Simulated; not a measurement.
Substrate model: beta-cristobalite SiO2(100) with geminal silanols, 2x2 cell, lowest Si atoms H-capped and held; cell 10.3 x 10.3 Å; in-plane lattice constant set by hand; about 5 Å thick over the host's atoms, 20 atoms held. Level of theory: PBE-D3(BJ) (plane waves to 420 eV, PAW). k mesh 1 x 1 x 1. Some slab states were started with spin and the others were run without it. No Hubbard U. A thicker slab, a larger cell or a denser mesh can move such energies by a tenth of an eV or more. Energies are static: no zero-point or thermal part. Each state was relaxed from one prepared geometry.

One MoCl5 a cell is brought to beta-cristobalite SiO2(100) with geminal silanols. Relaxed result near the molecule:

```csv
atom,x (Å),y (Å),z (Å)
H(37),1.236,9.888,7.502
O(40),1.691,5.125,6.510
H(41),1.590,4.844,7.445
H(47),6.460,9.582,7.246
O(48),6.825,5.092,6.416
H(49),6.722,4.541,7.216
O(50),4.234,5.679,6.889
H(51),3.275,5.486,6.612
Mo(a0),4.331,6.330,9.043
Cl(a1),2.979,7.982,8.240
Cl(a2),5.683,4.463,9.259
Cl(a3),4.381,7.040,11.171
Cl(a4),2.498,4.940,9.485
Cl(a5),6.236,7.578,8.485
```

What is the adsorption energy against the free MoCl5 and the slab before, and how much of it is dispersion?

-1.04 eV (negative: bound); the D3 term gives -0.65 eV of it, the free MoCl5 being spin-polarised. Bonds to the surface: O(50)-Mo(a0) 2.25 Å.

Here MoCl5 is the monomer. The cristobalite slab is an idealised model of a hydroxylated silica surface, not a relaxed bulk phase.
